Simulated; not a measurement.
Consider this model of liquid or glassy (it is in mid-quench) Hf₁₈O₃₉La₂. The frame is taken from the quench, at a set temperature of 2392 K (mean kinetic temperature of the ramp that ends there 2460 K), run with the CHGNet potential and a short-range wall. O atoms were pushed apart under 1.9 Å during the dynamics, to hinder bonds among them. The volume is set by the preparation, not predicted. It is a model cell: composition and starting density were chosen by hand, and all elements were melted together. The stretch lasted under a few ps.

```xyz
59
Lattice="9.2078 0.0000 0.0000 0.0000 9.2078 0.0000 0.0000 0.0000 9.2078" Properties=species:S:1:pos:R:3 pbc="T T T"
Hf     3.0543     7.4336     4.1159
Hf     8.8717     1.1461     8.3470
Hf     3.6099     2.4847     8.6270
Hf     6.2528     6.0968     4.8001
Hf     6.3738     2.5700     6.1598
Hf     7.0255     4.5388     0.3655
Hf     4.6927     6.7237     1.4921
Hf     3.0447     1.4068     5.7807
Hf     0.0489     5.7419     3.9400
Hf     8.5627     6.5722     7.5784
Hf     0.0378     3.2703     5.6331
Hf     0.9149     1.9874     2.6333
Hf     8.0373     7.9600     1.6522
Hf     2.9348     5.4665     6.5304
Hf     1.4596     5.0203     0.4523
Hf     6.4207     1.4909     1.9794
Hf     2.1650     8.2403     0.3925
Hf     8.6118     9.1223     4.8569
O      7.8515     4.7517     5.3205
O      1.8202     6.5474     7.9553
O      4.8943     1.5824     4.5356
O      5.9796     3.5255     8.0658
O      0.5739     5.6529     6.0498
O      7.4050     7.3700     5.9943
O      7.5761     6.0913     2.8648
O      2.1594     0.9484     8.3831
O      5.0487     6.9498     3.5817
O      7.2500     0.5153     0.2282
O      2.4462     5.3559     3.9628
O      2.5635     4.0596     8.3135
O      8.6950     4.9282     8.5029
O      0.7274     7.8312     3.7746
O      6.3528     2.7115     3.6292
O      8.0048     2.9225     1.3709
O      0.4339     0.6269     6.3354
O      4.5541     6.7507     6.0711
O      4.9394     2.5572     1.0116
O      7.1955     0.6675     6.5531
O      2.4836     3.2835     5.9121
O      0.7717     0.1603     1.3570
O      8.0504     0.4861     2.8219
O      5.7030     5.0996     1.7342
O      4.0697     7.4643     8.9298
O      8.6775     1.9032     4.4135
O      3.0544     8.6152     5.6829
O      0.4687     3.7279     3.4333
O      3.1545     8.1857     2.1625
O      1.8819     1.3113     4.3040
O      2.2882     3.2336     1.2646
O      4.7217     1.5321     7.2079
O      0.4439     6.6409     1.1172
O      0.1678     8.3390     8.2204
O      8.4261     2.7682     7.2918
O      2.7460     5.9505     1.3867
O      5.9249     8.3988     1.7807
O      5.0746     4.2470     5.5858
O      6.9243     6.8415     0.1086
La     4.0303     3.6646     3.3203
La     5.5016     8.5857     7.9721
```

Method: PBE, scalar-relativistic without spin-orbit coupling (plane waves to 420 eV, PAW). Sampling: the zone centre alone; Fermi-Dirac width 0.1 eV; no spin polarisation.

**Question.** What static pressure (without the ions' kinetic part) does the frame have on this sampling and cutoff?

**Answer.** -2.22 GPa

**Question.** Which atoms bear the largest forces, and how large is the r.m.s. force component?

**Answer.** O48 (5.71 eV/Å along [-0.22, 0.16, -0.96]), O21 (5.17 eV/Å along [-0.83, -0.15, 0.54]), Hf10 (4.47 eV/Å along [0.61, 0.77, -0.19]), Hf11 (4.27 eV/Å along [0.98, 0.12, -0.15]), O30 (4.14 eV/Å along [0.33, 0.48, -0.81]), Hf8 (4.10 eV/Å along [0.70, -0.72, -0.01]), La59 (4.01 eV/Å along [0.74, 0.26, -0.62]), Hf4 (3.85 eV/Å along [-0.27, -0.57, 0.78]). The r.m.s. component is 1.55 eV/Å.
